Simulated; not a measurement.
Al (fcc), Σ3 (112) [1-10] symmetric tilt. One Ga atom replaces one Al atom in a bicrystal of 24 atoms (one solute to 20 Å² of one boundary, a high coverage); atoms relaxed, cell held. Energies count from the site farthest from both boundaries, which lies only 5.0 Å away; negative means that the solute is drawn to the site. The cell is neutral. k-points: Γ-centred 5×11×2 mesh; occupations: Fermi-Dirac, 0.10 eV; spin polarisation not allowed. No spin-orbit coupling.

Sites tried, by distance from the nearest boundary plane (Å): 0.11, 0.98, 1.08, 1.52.

Problem. Does Ga segregate by PBE, and with what energy at each site?

Solution. 0.11 Å: -0.09 eV; 0.98 Å: -0.06 eV; 1.08 Å: -0.03 eV; 1.52 Å: -0.07 eV. The most favoured site tried binds it by 0.09 eV.
